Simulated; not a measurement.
A structure of PtS2 on PtS2 on PtS2 (PtS2 octahedral (1T); facing atoms over hollows or bridges) off equilibrium:

```
CELL_PARAMETERS angstrom
      3.54132     0.00000     0.00000
     -1.77066     3.06688     0.00000
      0.00000     0.00000    31.58000
ATOMIC_POSITIONS crystal
  S  0.66667 0.33333 0.28499
  Pt 0.00000 0.00000 0.32394
  S  0.33333 0.66667 0.36289
  S  0.00000 0.00000 0.46105
  Pt 0.33333 0.66667 0.50000
  S  0.66667 0.33333 0.53895
  S  0.33333 0.66667 0.63711
  Pt 0.66667 0.33333 0.67606
  S  0.00000 0.00000 0.71501
```

All values below come from PBE+D3(BJ) (plane waves to 420 eV, PAW). No spin–orbit coupling. Its k-point mesh 9×9×1, Fermi–Dirac width 0.01 eV. A dipole correction is on.

Question: What forces act on the atoms (eV/Å, in the order given)?

Answer: 
```
atom     Fx     Fy      Fz
----  -----  -----  ------
S1    0.000  0.000  -0.157
Pt2   0.000  0.000   0.081
S3    0.000  0.000   0.164
S4    0.000  0.000  -0.164
Pt5   0.000  0.000   0.000
S6    0.000  0.000   0.164
S7    0.000  0.000  -0.164
Pt8   0.000  0.000  -0.081
S9    0.000  0.000   0.157
```
